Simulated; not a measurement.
Start from Be in the hcp (Mg type) structure (space group P6_3/mmc, No. 194; a = 2.263 Å, c = 3.566 Å; relaxed with 0.1 eV smearing). Axes: x lies along a and z along c of the hexagonal cell.

Structures relaxed with the program, PBE, PAW, cutoff 420 eV, no SOC.

Base:

Simulated powder pattern, Cu Kα, λ = 1.54184 Å (kinematic, ideal powder, no thermal factors, no anomalous dispersion; the 14 strongest lines at most, above 2 %, up to 2θ = 90°):

| 2θ (°) | I/Imax (%) | hkl |
|---|---|---|
| 46.33 | 26 | (100) |
| 51.23 | 25 | (002) |
| 53.34 | 100 | (101) |
| 71.54 | 14 | (102) |
| 85.91 | 19 | (110) |

After one change:

Simulated powder pattern, Cu Kα, λ = 1.54184 Å (kinematic, ideal powder, no thermal factors, no anomalous dispersion; the 14 strongest lines at most, above 2 %, up to 2θ = 90°):

| 2θ (°) | I/Imax (%) |
|---|---|
| 45.62 | 25 |
| 46.33 | 13 |
| 51.23 | 36 |
| 52.70 | 100 |
| 53.34 | 47 |
| 70.99 | 14 |
| 71.54 | 7.4 |
| 83.83 | 9.5 |
| 85.39 | 18 |

Q: Which change produced these results?
(A) uniaxial strain ε_xx = +1.50 %
(B) uniaxial strain ε_xx = −2.00 %
(C) uniaxial strain ε_xx = +3.00 %
(D) uniaxial strain ε_xx = +2.00 %

A: D, uniaxial strain ε_xx = +2.00 %. Its volume per atom is 8.06 Å³ against 7.91 Å³, and its space group is Cmcm (No. 63).

No phonon test of stability was made.
